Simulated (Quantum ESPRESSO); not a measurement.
# Convergence test for ZnS (P6_3mc, 28 atoms in the cell)

```
ZnS
1.0
    3.76065     0.00000     0.00000
   -1.88032     3.25682     0.00000
    0.00000     0.00000    43.05950
Zn S
14 14
Direct
  0.66667   0.33333   0.07150
  0.33333   0.66667   0.57150
  0.00000   0.00000   0.64290
  0.00000   0.00000   0.14290
  0.33333   0.66667   0.78570
  0.66667   0.33333   0.28570
  0.00000   0.00000   0.35720
  0.00000   0.00000   0.85720
  0.66667   0.33333   0.92860
  0.33333   0.66667   0.42860
  0.33333   0.66667   0.21430
  0.66667   0.33333   0.71430
  0.33333   0.66667   0.00000
  0.66667   0.33333   0.50000
  0.33333   0.66667   0.48200
  0.66667   0.33333   0.98200
  0.33333   0.66667   0.05360
  0.66667   0.33333   0.55360
  0.66667   0.33333   0.33930
  0.33333   0.66667   0.83930
  0.00000   0.00000   0.41070
  0.00000   0.00000   0.91070
  0.66667   0.33333   0.76780
  0.33333   0.66667   0.26780
  0.00000   0.00000   0.19640
  0.00000   0.00000   0.69640
  0.66667   0.33333   0.12500
  0.33333   0.66667   0.62500
```

Level of theory: PBE, PSlibrary PAW (PBE) pseudopotentials (plane waves; Quantum ESPRESSO).

The starting cell comes from a database of computed structures (which also holds hypothetical and non-ambient phases and stackings), without a prior relaxation at this level. Its lattice was rescaled by a random factor within 2.5 % of one. In the base run, with a pressure of about 5 GPa the cell is away from its equilibrium volume at this level.

Held fixed: ecutwfc = 50 Ry; occupations = fixed; potentials = {Zn: Zn.pbe-dn-kjpaw_psl.1.0.0.UPF, S: S.pbe-n-kjpaw_psl.1.0.0.UPF}; K_POINTS = automatic 4 4 1 0 0 0; nbnd = 132; conv_thr = 1e-09 Ry; mixing_beta = 0.5.

ΔF is the free energy per atom less that of the last row (400 Ry).

The series runs over ecutrho = 100 Ry; 150 Ry; 200 Ry; 250 Ry; 300 Ry; 400 Ry.

Question: From which setting on does the gap on the mesh stay within 0.02 eV of the last one?

Answer: From ecutrho = 150 Ry on; the one before it is off by 0.029 eV. The value it settles on is 2.301 eV at this level of theory and with the other settings as held.

Question: From which setting on does the energy stay within 10 meV/atom of the last one?

Answer: From ecutrho = 150 Ry on; the one before it is off by 34 meV/atom.

| ecutrho | ΔF (meV/atom) | pressure (GPa) | largest force (eV/Å) | gap on the mesh (eV) | iterations |
|---|---|---|---|---|---|
| 100 Ry | -34.3 | 6.29 | 0.049 | 2.330 | 13 |
| 150 Ry | -2.7 | 4.80 | 0.040 | 2.304 | 14 |
| 200 Ry | -0.12 | 4.82 | 0.040 | 2.301 | 14 |
| 250 Ry | -0.18 | 4.81 | 0.040 | 2.301 | 14 |
| 300 Ry | 0.00 | 4.80 | 0.040 | 2.301 | 14 |
| 400 Ry | 0.00 | 4.80 | 0.040 | 2.301 | 14 |

The gap is read on the k-point mesh of the run and can differ from the gap over the whole zone at this level.
